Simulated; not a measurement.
Worked example: self-consistent single point of a (001) slab of Ba(MgSb)2 (cut from a parent of space group no. 164; 5 atoms in the cell) in the unnamed code.

Method: PBEsol, default PAW files made with PBE (plane waves; the unnamed code).

The change in words: vacuum of 3 angstrom (first run: 14 Å). Reference geometry:
```yaml
crystal:
  lattice:
    - [4.78414, 0.00000, 0.00000]
    - [-2.39207, 4.14319, 0.00000]
    - [0.00000, 0.00000, 20.16310]
  atoms:
    - { symbol: Ba, position: [0.00000, 0.00000, 0.50000] }
    - { symbol: Mg, position: [0.66667, 0.33333, 0.65283] }
    - { symbol: Mg, position: [0.33333, 0.66667, 0.34717] }
    - { symbol: Sb, position: [0.66667, 0.33333, 0.39065] }
    - { symbol: Sb, position: [0.33333, 0.66667, 0.60935] }
```

Reference input (self-consistent single point, DFT, PBEsol, plane waves, default PAW files made with PBE): basis.ecutwfc = 30.9 Ry; kpoints.mp_grid.grid = 6 6 1; hamiltonian.xc = pbesol; hamiltonian.pseudopotentials = {kind: paw} (the program's default PAW files); scf.occupations.method = fermi_dirac; scf.occupations.width = 0.0037 Ry. This run's input differs from it in these lines:

Unnamed-code input:
```diff
@@ -5,9 +5,9 @@
     - [-2.392072, 4.143191, 0.000000]
-    - [0.000000, 0.000000, 20.163103]
+    - [0.000000, 0.000000, 9.163094]
   atoms:
-    - { symbol: Ba, position: [0.000000, 0.000000, 0.499997] }
-    - { symbol: Mg, position: [0.666667, 0.333333, 0.652831] }
-    - { symbol: Mg, position: [0.333333, 0.666667, 0.347169] }
-    - { symbol: Sb, position: [0.666667, 0.333333, 0.390649] }
-    - { symbol: Sb, position: [0.333333, 0.666667, 0.609346] }
+    - { symbol: Ba, position: [0.000000, 0.000000, 0.499993] }
+    - { symbol: Mg, position: [0.666667, 0.333333, 0.836300] }
+    - { symbol: Mg, position: [0.333333, 0.666667, 0.163700] }
+    - { symbol: Sb, position: [0.666667, 0.333333, 0.259377] }
+    - { symbol: Sb, position: [0.333333, 0.666667, 0.740612] }
 basis:
```

Output (repeated stretches shortened):

```
SCF iter   1: F=—  HF=-22505.982875 eV  |F-HF|=—  |Δ(HF+E_count)|=         —  Δρ=3.02e-3  dr2=2.84e-2  ethr=1.77e-3  ⟨swp⟩=9.7  Hψ=1354  notcnv=0
all-band conjugate gradients solve this SCF's bands
preconditioner: auto → Resta (q_TF=auto, 2.268 Å⁻¹)
SCF iter   2: F=—  HF=-22505.978451 eV  |F-HF|=—  |Δ(HF+E_count)|=   4.42e-3  Δρ=1.57e-3  dr2=6.36e-3  ethr=4.73e-5  ⟨swp⟩=2.0  Hψ=418  notcnv=0  defer=7
   [... lines left out ...]
SCF iter   4: F=—  HF=-22505.978460 eV  |F-HF|=—  |Δ(HF+E_count)|=   1.16e-4  Δρ=1.31e-4  dr2=7.32e-5  ethr=1.06e-6  ⟨swp⟩=2.3  Hψ=453  notcnv=0  defer=7
SCF iter   5: F=—  HF=-22505.978557 eV  |F-HF|=—  |Δ(HF+E_count)|=   9.64e-5  Δρ=4.16e-5  dr2=5.28e-6  ethr=1.22e-7  ⟨swp⟩=2.1  Hψ=392  notcnv=0  defer=7
SCF iter   6: F=—  HF=-22505.978561 eV  |F-HF|=—  |Δ(HF+E_count)|=   4.59e-6  Δρ=1.21e-5  dr2=5.90e-7  ethr=8.80e-9  ⟨swp⟩=2.0  Hψ=453  notcnv=0  defer=7
SCF iter   7: F=-22505.978562 eV  HF=-22505.978562 eV  |F-HF|=2.68e-8  |Δ(HF+E_count)|=   3.30e-7  Δρ=3.74e-6  dr2=5.19e-8  ethr=1.67e-10  ⟨swp⟩=11.4  Hψ=1385  notcnv=0
SCF 1 converged in 7 iterations: F = -22505.978562 eV  dr2 = 5.19e-8
Free energy (F): -22505.978562 eV
Internal energy: -22505.978531 eV  (E = F + TS)
E sigma→0 (E₀):  -22505.978547 eV
Entropy (-TS):   -0.000030 eV (-0.006 meV/atom)
Fermi energy:    5.961930 eV
--- Forces (eV/Å), atoms counted from 1 ---
  atom   1  Ba    -0.00000000     0.00000000     0.00000000
  atom   2  Mg     0.00000000     0.00000000     0.10217121
  atom   3  Mg     0.00000000    -0.00000000    -0.10217121
  atom   4  Sb    -0.00000000     0.00000000    -0.52796915
  atom   5  Sb     0.00000000    -0.00000000     0.52796915
--- Stress (GPa, compression-positive) ---
       -1.393125       0.000000      -0.000000
        0.000000      -1.393125       0.000000
       -0.000000       0.000000      -4.935187
  P = ⅓ Tr σ = -2.5738 GPa (-25.738 kbar)
  The stress holds the Pulay correction. Without it, at fixed plane waves, as pw.x and ABINIT print it: P = -2.5852 GPa
```

The run converged in 7 iterations. Against the reference run the free energy goes down by 157 meV/atom, the largest force goes from 0.676 to 0.528 eV/Å and the gap on the mesh goes from 0.940 to 0.780 eV. These shifts come from the slab's periodic images, which interact across only 3 Å of vacuum, so this run doesn't describe an isolated slab.

The starting cell comes from a database of computed structures (which also holds hypothetical and non-ambient phases and stackings), without a prior relaxation at this level. The slab is cut from that crystal, and its faces are unrelaxed. Its lattice was rescaled by up to half a per cent. Spin-orbit coupling is off.
